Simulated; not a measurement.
**Sensitivity of a calculation on a (001) slab of Cd (cut from a parent of space group no. 194; 4 atoms in the cell) to its settings**

```yaml
crystal:
  lattice:
    - [2.95847, 0.00000, 0.00000]
    - [-1.47924, 2.56211, 0.00000]
    - [0.00000, 0.00000, 18.82890]
  atoms:
    - { symbol: Cd, position: [0.35175, 0.68763, 0.26199] }
    - { symbol: Cd, position: [0.64811, 0.29685, 0.42638] }
    - { symbol: Cd, position: [0.33847, 0.66915, 0.57599] }
    - { symbol: Cd, position: [0.66167, 0.34637, 0.73563] }
```

Base run A: PBE, PAW files, self-consistent single point.

Its settings: kpoints.mp_grid.grid = 13 13 1; hamiltonian.xc = pbe; hamiltonian.pseudopotentials = {kind: paw} (the program's default PAW files); scf.occupations.method = cold; scf.occupations.width = 0.2 eV.

The starting cell comes from a database of computed structures (which also holds hypothetical and non-ambient phases and stackings), without a prior relaxation at this level. The slab is cut from that crystal, and its faces are unrelaxed. Its atoms were displaced at random.

ΔF is the free energy per atom less that of run A. A dash stands where there is no value to compare (another energy zero or no entropy term, no result, no spin, no clean gap, or a mesh too coarse for one). Absolute energies have different zeros for different potentials, functionals, Hubbard and dispersion terms and are not compared across them.

Runs:
- B: crystal.symmetry.detect: default → false
- C: scf.convergence.dr2_threshold: default (1e-07 eV) → 1e-08 eV
- D: vacuum of 15 angstrom (first run: 10 Å)
- E: kpoints.mp_grid.grid: 13 13 1 → 25 25 1
- F: hamiltonian.dispersion: default → d4 [PBE-D4]
- G: scf.mixing.algorithm: default (the program chose MSR1) → anderson; scf.mixing.ndim: default → 2
- H: scf.mixing.algorithm: default (the program chose MSR1) → broyden; scf.mixing.beta: default → 0.7
- I: scf.mixing.preconditioner: default (the program chose LDOS) → kerker; scf.mixing.q_tf: default → 0.5

```
run  ΔF (meV/atom)  largest force (eV/Å)  k-points
---  -------------  --------------------  --------
A             0.00                 0.094        85
B             0.00                 0.094        85
C             0.00                 0.094        85
D             0.13                 0.094        85
E              3.2                 0.160       313
F                –                 0.196        85
G             0.00                 0.094        85
H             0.00                 0.094        85
I             0.00                 0.094        85
```

Run F against A: The largest force goes from 0.094 to 0.196 eV/Å. Both runs use the 13 13 1 mesh, on which the forces aren't converged: without D4, the denser mesh of run E already raises the largest force to 0.160 eV/Å.

Run H against A: The free energy hardly moves (within 1 meV/atom) and the largest force stays at 0.094 eV/Å.

Keys are those of the program.
